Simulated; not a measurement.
A structure of GaN-ML on GaN-ML on GaN-ML on GaN-ML (facing N atop N, which symmetry holds and which is mostly a maximum against sliding; GaN-ML a predicted or substrate-bound sheet, here free) off equilibrium:

```
CELL_PARAMETERS angstrom
      3.20705     0.00000     0.00000
     -1.60352     2.77738     0.00000
      0.00000     0.00000    28.05000
ATOMIC_POSITIONS crystal
  Ga 0.33333 0.66667 0.32086
  N  0.66666 0.33333 0.32086
  Ga 0.00000 0.00000 0.44029
  N  0.66666 0.33333 0.44029
  Ga 0.33333 0.66667 0.55971
  N  0.66666 0.33333 0.55971
  Ga 0.00000 0.00000 0.67914
  N  0.66666 0.33333 0.67914
```

These are PBE+D3(BJ) (plane waves to 420 eV, PAW) values and carry that method's errors. No spin–orbit coupling. Its k-point mesh 12×12×1, Fermi–Dirac width 0.01 eV. A dipole correction is on.

Task: What forces act on the atoms (eV/Å, in the order given)?

Result: 
```tsv
atom	Fx	Fy	Fz
Ga1	0.000	0.000	-0.067
N2	0.000	0.000	-0.191
Ga3	0.000	0.000	0.006
N4	0.000	0.000	0.000
Ga5	0.000	0.000	-0.006
N6	0.000	0.000	0.000
Ga7	0.000	0.000	0.067
N8	0.000	0.000	0.191
```
